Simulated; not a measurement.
System: interstitial O in tetragonal SrTiO3 (charge state -2). All values below come from PBE, PAW (plane waves to 420 eV).

80-site cell at the relaxed PBE lattice, one k-point at (0.250, 0.250, 0.250), smearing 0.01 eV, spin-restricted, no finite-size correction. Static, classical nuclei. The charge state is imposed; whether it is stable for some Fermi level was not computed. Sites that were not tried may lie lower.

Barriers: single points on a 2×2×2 k-point mesh shifted by half a step at the bands' geometries.

The step: a concerted move, in which O travels most. Atoms about the jump, Cartesian Å from the middle of the jump, before and after:

```tsv
atom	x0	y0	z0	x1	y1	z1
O1	0.28	0.32	0.44	-0.28	-0.32	-0.44
Ti2	-0.85	-0.87	1.53	-1.06	-1.10	1.10
Sr3	-1.22	1.81	-0.53	-1.09	1.87	-0.44
Sr4	1.79	-1.21	-0.53	1.91	-1.11	-0.46
O5	0.28	0.32	2.62	0.31	0.43	1.81
O6	-1.24	-1.30	-0.47	-1.83	-1.89	-0.44
O7	1.94	1.81	-0.47	1.70	1.70	-0.38
O8	0.47	0.15	-2.40	0.52	0.25	-2.63
Ti9	1.47	1.44	1.53	1.69	1.65	1.52
Ti10	-1.09	-1.10	-2.40	-1.05	-1.11	-2.18
O11	0.46	-2.37	1.55	0.36	-2.39	1.45
O12	-2.44	0.25	1.59	-2.50	0.17	1.43
```

Task: Predict the transition state.

Result: 
```json
[
 {"atom": "O1", "x": "-0.01", "y": "0.04", "z": "-0.01"},
 {"atom": "Ti2", "x": "-0.91", "y": "-0.93", "z": "1.23"},
 {"atom": "Sr3", "x": "-1.24", "y": "1.92", "z": "-0.49"},
 {"atom": "Sr4", "x": "1.90", "y": "-1.18", "z": "-0.54"},
 {"atom": "O5", "x": "0.35", "y": "0.39", "z": "2.27"},
 {"atom": "O6", "x": "-1.57", "y": "-1.65", "z": "-0.46"},
 {"atom": "O7", "x": "1.89", "y": "1.77", "z": "-0.40"},
 {"atom": "O8", "x": "0.51", "y": "0.18", "z": "-2.56"},
 {"atom": "Ti9", "x": "1.60", "y": "1.57", "z": "1.47"},
 {"atom": "Ti10", "x": "-1.03", "y": "-1.04", "z": "-2.36"},
 {"atom": "O11", "x": "0.40", "y": "-2.40", "z": "1.50"},
 {"atom": "O12", "x": "-2.48", "y": "0.22", "z": "1.50"}
]
```
It lies 0.67 eV above the start and 0.60 eV above the end. The check of the saddle point's order was inconclusive.
